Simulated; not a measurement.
**L1₂ (Cu3Au-type) Cu₃Au**

All values below come from r²SCAN-D4 (plane waves, PAW).

Numerical settings: plane-wave cutoff 560 eV, 14×14×14 k mesh, Fermi–Dirac smearing 0.05 eV, no spin polarisation, scalar-relativistic PAW data made under PBE.

Cell: relaxed at this level.

* **volume per atom**: 12.86 Å³/atom
* **bulk modulus B0**: 168 GPa
* **equilibrium lattice constant a**: 3.719 Å
* **band gap**: zero (no gap)
* **pressure derivative B′ of the bulk modulus**: 5.3

Measured, for comparison: equilibrium volume per atom 13.18 Å³/atom, lattice constant a 3.75 Å (temperature not stated, not corrected to a static lattice; as tabulated in Nepal et al. (2019), arXiv:1905.09348). Computed (rounded) less measured: equilibrium volume per atom -2.4 %, lattice constant a -0.8 %. A static lattice is as a rule a little smaller and stiffer than an uncorrected measurement, which narrows the difference in the lattice constant a and would widen misses of the other sign.

Spin–orbit coupling is not included; it can shift volumes and moduli of such heavy elements.

Static lattice: no zero-point or thermal effects.

The program is a first-principles code.
